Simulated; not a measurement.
The reference is SiC in the zinc blende structure (space group F-43m, No. 216).

```xyz
2
Lattice="0.0000 2.1899 2.1899 2.1899 0.0000 2.1899 2.1899 2.1899 0.0000" Properties=species:S:1:pos:R:3 pbc="T T T"
Si     0.0000     0.0000     0.0000
C      1.0949     1.0949     1.0949
```

Cartesian axes are those of the cell as printed.

All numbers come from PBE (plane waves to 420 eV, PAW, no spin-orbit coupling).

Strains are applied to the cell and any free atomic positions relax.

One change was made to it. Results:

```tsv
quantity	base	after
smallest direct gap	4.53 eV	4.52 eV
band gap	1.37 eV	1.03 eV
```

Q: Name the change that was made.
A. uniaxial strain ε_zz = +1.50 %
B. uniaxial strain ε_zz = −3.00 %
C. uniaxial strain ε_zz = −0.50 %
D. uniaxial strain ε_zz = +3.00 %

A: B, uniaxial strain ε_zz = −3.00 %. For comparison, the band gap in the other runs: uniaxial strain ε_zz = +3.00 % gives 1.25 eV; uniaxial strain ε_zz = +1.50 % gives 1.31 eV; uniaxial strain ε_zz = −0.50 % gives 1.32 eV.

No phonon test of stability was made.

The program is an electronic-structure code.
